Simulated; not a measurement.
Seebeck coefficient (μV/K, mean over directions) of n-type SnS2 (P-3m1) against carrier density, the program with r2SCAN+D4 with spin-orbit coupling, rigid bands. Computed gap 1.79 eV; densities at which minority carriers matter at this gap, or further valleys turn the trend, are left out. Conductivity mass 0.48 mₑ (harmonic mean over directions), N_c = 6.6e19 cm⁻³ at 300 K.

```
electron density  300 K  500 K
----------------  -----  -----
1e16 cm⁻³          -965  -1029
1e17 cm⁻³          -767   -830
1e18 cm⁻³          -569    ___
3e18 cm⁻³           ___   -537
1e19 cm⁻³          -371   -434
3e19 cm⁻³          -279   -340
1e20 cm⁻³          -184   -240
3e20 cm⁻³           ___   -154
1e21 cm⁻³           -47    -75
```

### Question
Fill in the missing entries.

### Answer

- 1e18 cm⁻³, 500 K: -632
- 3e18 cm⁻³, 300 K: -474
- 3e20 cm⁻³, 300 K: -108

Rigid bands with a gap fixed in temperature, one relaxation time for all states, no polarons or phonon drag, and whether or not such doping can be reached. Geometry: cell and atoms relaxed with r2SCAN+D4.
